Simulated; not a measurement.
# W_Ta (metastable rock-salt TaN host)

Method: PBE, PAW (plane waves to 420 eV). A 2×2×2 supercell of 64 sites was used; the energies come from a 4×4×4 shifted sampling of its zone. The relaxation kept the symmetry of the starting site. Site at the start: the Ta site. Spin–orbit coupling is left out, which matters for these heavy elements. Both rows are the same non-magnetic state, reached from two different starting moments.

```tsv
charge	moment (μB)	point group	largest move off a lattice site (Å)	above the lowest spin state (eV)
0	quenched	Oh	0.01	0.00
0	quenched	Oh	0.01	0.00
```

Point groups are those of the whole cell at tolerances of 0.03 and 0.1 Å ("near" where only the looser one holds); none is given for unsettled states.

Starting moments that weren't kept: charge 0 began with 3 μB and ended with 0.0; charge 0 began with 1 μB and ended with 0.0.

All states together cost roughly 16 core-minutes.
